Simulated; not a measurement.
```
CELL_PARAMETERS angstrom
      3.65569     0.00000     0.00000
     -1.82785     3.16592     0.00000
      0.00000     0.00000    35.99102
ATOMIC_POSITIONS crystal
  Be 0.00000 0.00000 0.00013
  Se 0.00000 0.00000 0.06268
  Be 0.66667 0.33333 0.08357
  Se 0.66667 0.33333 0.14581
  Be 0.33333 0.66667 0.16662
  Se 0.33333 0.66667 0.22890
  Be 0.00000 0.00000 0.24985
  Se 0.00000 0.00000 0.31244
  Be 0.33333 0.66667 0.33347
  Se 0.33333 0.66667 0.39601
  Be 0.00000 0.00000 0.41690
  Se 0.00000 0.00000 0.47915
  Be 0.66667 0.33333 0.49995
  Se 0.66667 0.33333 0.56224
  Be 0.33333 0.66667 0.58318
  Se 0.33333 0.66667 0.64577
  Be 0.66667 0.33333 0.66680
  Se 0.66667 0.33333 0.72934
  Be 0.33333 0.66667 0.75023
  Se 0.33333 0.66667 0.81248
  Be 0.00000 0.00000 0.83329
  Se 0.00000 0.00000 0.89557
  Be 0.66667 0.33333 0.91652
  Se 0.66667 0.33333 0.97910
```

Level of theory: PBE (plane waves to 420 eV, PAW). Spin–orbit coupling is left out; PBE gaps are too small against experiment. Its k-point mesh 9×9×1, Fermi–Dirac width 0.01 eV.

Q: Which polytype is this, and how does it compare with the cubic form?

A: BeSe 12R (hcch), stacking ACBABACBCBAC, hexagonality 50 %, space group R3m (a stacking that need not occur in nature); +2.8 meV/atom against 3C, layer spacing over a = 0.8204 (ideal 0.8165), PBE gap 2.94 eV.
